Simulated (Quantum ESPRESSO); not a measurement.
A self-consistent single point of SrCu2As2 (P1, 5 atoms in the cell) with Quantum ESPRESSO.

Method: PBEsol, PSlibrary PAW (PBE) pseudopotentials (plane waves; Quantum ESPRESSO).

The change in words: atoms moved at random. Reference geometry:
```yaml
crystal:
  lattice:
    - [2.11956, -2.11956, 5.48019]
    - [2.11956, 2.11956, 5.48019]
    - [-2.11956, -2.11956, 5.48019]
  atoms:
    - { symbol: Sr, position: [0.00000, 0.00000, 0.00000] }
    - { symbol: Cu, position: [0.50000, 0.75000, 0.25000] }
    - { symbol: Cu, position: [0.50000, 0.25000, 0.75000] }
    - { symbol: As, position: [0.00000, 0.62973, 0.62973] }
    - { symbol: As, position: [0.00000, 0.37027, 0.37027] }
```

Reference input (self-consistent single point, DFT, PBEsol, plane waves, PSlibrary PAW (PBE) pseudopotentials): ecutwfc = 50 Ry; ecutrho = 350 Ry; occupations = smearing; smearing = fermi-dirac; degauss = 0.0073499 Ry; input_dft = pbesol; K_POINTS = automatic 6 6 6 0 0 0; conv_thr = 1e-10 Ry; mixing_beta = 0.5. This run's input differs from it in these lines:

```diff
@@ -9,5 +9,3 @@
 &system
-   ibrav = 7
-   celldm(1) = 8.01076447
-   celldm(3) = 2.5855355624
+   ibrav = 0
    nat = 5
@@ -29,8 +27,12 @@
 As    74.9216  As.pbe-n-kjpaw_psl.1.0.0.UPF
+CELL_PARAMETERS angstrom
+  -2.11955700     2.11955700     5.48019000
+   2.11955700    -2.11955700     5.48019000
+   2.11955700     2.11955700    -5.48019000
 ATOMIC_POSITIONS crystal
-Sr    0.00000000    0.00000000    0.00000000
-Cu   -0.50000000    0.75000000    0.25000000
-Cu   -0.50000000    0.25000000    0.75000000
-As    0.00000000    0.62973000    0.62973000
-As    0.00000000    0.37027000    0.37027000
+Sr   -0.01092300   -0.00349900   -0.02603900
+Cu    0.24455700    0.74986200    0.50293100
+Cu    0.74771300    0.24484500    0.49406200
+As    0.65215600    0.63301000    0.02879200
+As    0.36649700    0.37578100    0.00025400
 K_POINTS automatic
```

The program printed (abridged):

```
     Self-consistent Calculation

     iteration #  1     ecut=    50.00 Ry     beta= 0.50

     Threshold (ethr) on eigenvalues was too large:
     Diagonalizing with lowered threshold

     total energy              =   -1023.00462654 Ry
     estimated scf accuracy    <       0.20632739 Ry

     iteration #  2     ecut=    50.00 Ry     beta= 0.50

     total energy              =   -1023.04657556 Ry
     estimated scf accuracy    <       0.56463431 Ry

     iteration #  3     ecut=    50.00 Ry     beta= 0.50

     total energy              =   -1023.10776585 Ry
     estimated scf accuracy    <       0.00927721 Ry

   [... 8 blocks of this kind left out ...]

     iteration # 12     ecut=    50.00 Ry     beta= 0.50

     total energy              =   -1023.11110797 Ry
     estimated scf accuracy    <          1.2E-09 Ry

     iteration # 13     ecut=    50.00 Ry     beta= 0.50
     End of self-consistent calculation

     Number of k-points >= 100: set verbosity='high' to print the bands.

     the Fermi energy is     9.2764 ev

!    total energy              =   -1023.11110797 Ry
     estimated scf accuracy    <          6.4E-12 Ry
     smearing contrib. (-TS)   =      -0.00441355 Ry
     internal energy E=F+TS    =   -1023.10669442 Ry

     convergence has been achieved in  13 iterations

     Forces acting on atoms (cartesian axes, Ry/au):

     atom    1 type  1   force =     0.00705848    0.01295076   -0.01066722
     atom    2 type  2   force =    -0.00033662    0.01567289    0.01117003
     atom    3 type  2   force =     0.00397741   -0.00458232    0.00372267
     atom    4 type  3   force =    -0.00843158   -0.02443500    0.00587476
     atom    5 type  3   force =    -0.00226769    0.00039366   -0.01010023

     Total force =     0.039529     Total SCF correction =     0.000003

          total   stress  (Ry/bohr**3)                   (kbar)     P=      -46.47
  -0.00035998   0.00001142   0.00000498          -52.95        1.68        0.73
   0.00001142  -0.00032711   0.00005144            1.68      -48.12        7.57
   0.00000498   0.00005144  -0.00026064            0.73        7.57      -38.34

   JOB DONE.
```

The run converged in 13 iterations. Against the reference run the free energy goes up by 13.7 meV/atom, the pressure goes from -4.90 to -4.65 GPa and the largest force goes from 0.143 to 0.682 eV/Å.

The starting cell comes from a database of computed structures (which also holds hypothetical and non-ambient phases and stackings), without a prior relaxation at this level. Its lattice was rescaled by a random factor within 2.5 % of one. For this run, on top of that: atoms moved at random. Spin polarisation is off. With a pressure of about -5 GPa the cell is away from its equilibrium volume at this level. The run gives no clean gap (levels at the Fermi energy touch, overlap or are partly filled at this smearing), which alone does not show that the compound is a metal.

Cost on one core of a shared machine: roughly 7 min.
